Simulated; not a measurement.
Start of a relaxation of (GaP)5/(MgS)5 wurtzite (10-10) superlattice on GaP (GaP and MgS held in this type, which need not be the stable form):

```xyz
40
Lattice="3.8820 0.0000 0.0000 0.0000 6.3958 0.0000 0.0000 0.0000 34.5927" Properties=species:S:1:pos:R:3 pbc="T T T"
Ga     0.0000     0.0000     0.0000
P      0.0000     2.4048     0.0000
Ga     1.9410     3.1979     1.1204
P      1.9410     5.6027     1.1204
Ga     1.9410     0.0000     3.3612
P      1.9410     2.4048     3.3612
Ga     0.0000     3.1979     4.4816
P      0.0000     5.6027     4.4816
Ga     0.0000     0.0000     6.7224
P      0.0000     2.4048     6.7224
Ga     1.9410     3.1979     7.8428
P      1.9410     5.6027     7.8428
Ga     1.9410     0.0000    10.0836
P      1.9410     2.4048    10.0836
Ga     0.0000     3.1979    11.2041
P      0.0000     5.6027    11.2041
Ga     0.0000     0.0000    13.4449
P      0.0000     2.4048    13.4449
Ga     1.9410     3.1979    14.5653
P      1.9410     5.6027    14.5653
Mg     1.9410     0.0000    16.8714
S      1.9410     2.4048    16.8714
Mg     0.0000     3.1979    18.0572
S      0.0000     5.6027    18.0572
Mg     0.0000     0.0000    20.4288
S      0.0000     2.4048    20.4288
Mg     1.9410     3.1979    21.6145
S      1.9410     5.6027    21.6145
Mg     1.9410     0.0000    23.9861
S      1.9410     2.4048    23.9861
Mg     0.0000     3.1979    25.1718
S      0.0000     5.6027    25.1718
Mg     0.0000     0.0000    27.5434
S      0.0000     2.4048    27.5434
Mg     1.9410     3.1979    28.7292
S      1.9410     5.6027    28.7292
Mg     1.9410     0.0000    31.1007
S      1.9410     2.4048    31.1007
Mg     0.0000     3.1979    32.2865
S      0.0000     5.6027    32.2865
```

Method: PBE (plane waves to 420 eV, PAW). No spin–orbit coupling. Its k-point mesh 6×4×1, Fermi–Dirac width 0.01 eV.

Held fixed: cell quantities a, b, angles; free forces relaxed under 0.02 eV/Å.

**Question.** What does it relax into, and how much energy is released?

**Answer.** The energy falls by 0.384 eV, and the end has space group Pmn2_1, which the start had and the run cannot lower.

```xyz
40
Lattice="3.8820 0.0000 0.0000 0.0000 6.3958 0.0000 0.0000 0.0000 34.9456" Properties=species:S:1:pos:R:3 pbc="T T T"
Ga     0.0000     0.0037     0.1458
P      0.0000     2.3509     0.0703
Ga     1.9410     3.0870     1.2137
P      1.9410     5.4934     1.1712
Ga     1.9410    -0.0757     3.4210
P      1.9410     2.3143     3.4610
Ga     0.0000     3.1155     4.5743
P      0.0000     5.5086     4.5384
Ga     0.0000    -0.0788     6.7812
P      0.0000     2.3130     6.8146
Ga     1.9410     3.1191     7.9327
P      1.9410     5.5109     7.8992
Ga     1.9410    -0.0824    10.1396
P      1.9410     2.3107    10.1754
Ga     0.0000     3.1222    11.2928
P      0.0000     5.5122    11.2529
Ga     0.0000    -0.1108    13.5002
P      0.0000     2.2955    13.5427
Ga     1.9410     3.2016    14.5680
P      1.9410     5.5487    14.6436
Mg     1.9410     0.0200    17.0096
S      1.9410     2.4896    16.8808
Mg     0.0000     3.2690    18.1659
S      0.0000     5.7055    18.3079
Mg     0.0000     0.0625    20.6356
S      0.0000     2.5107    20.5125
Mg     1.9410     3.2588    21.7967
S      1.9410     5.7067    21.9055
Mg     1.9410     0.0638    24.2422
S      1.9410     2.5127    24.1415
Mg     0.0000     3.2616    25.4173
S      0.0000     5.7105    25.5179
Mg     0.0000     0.0609    27.8628
S      0.0000     2.5089    27.7539
Mg     1.9410     3.2604    29.0239
S      1.9410     5.7085    29.1469
Mg     1.9410     0.0712    31.4936
S      1.9410     2.5076    31.3516
Mg     0.0000     3.2179    32.6499
S      0.0000     5.6875    32.7786
```
